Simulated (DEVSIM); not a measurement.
System: abrupt In0.49Ga0.51P n-p junction, at 250 K.

| layer (left to right) | material | thickness (μm) | Nd (cm⁻³) | Na (cm⁻³) | τn (s) | τp (s) |
|---|---|---|---|---|---|---|
| 1 | In0.49Ga0.51P | 1.10 | 1e15 | - | 5e-10 | 5e-10 |
| 2 | In0.49Ga0.51P | 1.80 | - | 1.5e14 | 5e-10 | 5e-10 |

Left contact: ohmic. Right contact: ohmic. Voltage is applied to the left contact. Recombination: SRH at mid-gap, radiative, Auger. Mobility is μmin + (μ − μmin)/(1 + (N/Nref)^α).

Constants are typed, rounded textbook-type inputs, not results; the design itself was drawn at random and stands for no fabricated device. Values at 300 K; Nc and Nv go as T^1.5, mobilities as T to minus their exponent, the gap by Varshni's rule with the affinity fixed.

```csv
parameter,In0.49Ga0.51P
gap (eV),1.89
affinity (eV),4
permittivity,11.8
Nc (cm⁻³),9e17
Nv (cm⁻³),1.3e19
μn (cm²/Vs),1500
μp (cm²/Vs),80
"μn,min",400
"μp,min",15
"Nref,n",2e16
"Nref,p",1.5e17
αn,0.7
αp,0.8
T exponent of μn,1.66
T exponent of μp,2
B (cm³/s),1e-10
Cn (cm⁶/s),3e-30
Cp (cm⁶/s),3e-30
Varshni α (eV/K),0.0005
Varshni β (K),250
```

DEVSIM, 1D drift-diffusion, Boltzmann statistics, complete ionisation; no tunnelling, impact ionisation, image-force lowering or self-heating.

The minority lifetime in layer 2 was swept, all else fixed.

```tsv
minority lifetime in layer 2 (s)	dark forward voltage at 100 A/cm² (V)
1.5e-11	1.934
5e-11	1.924
1.5e-10	?
5e-10	1.846
1.5e-9	1.785
5e-9	1.738
1.5e-8	1.720
```

Task: Fill in the missing entries.

Result: 
- 1.5e-10, dark forward voltage at 100 A/cm² (V): 1.899
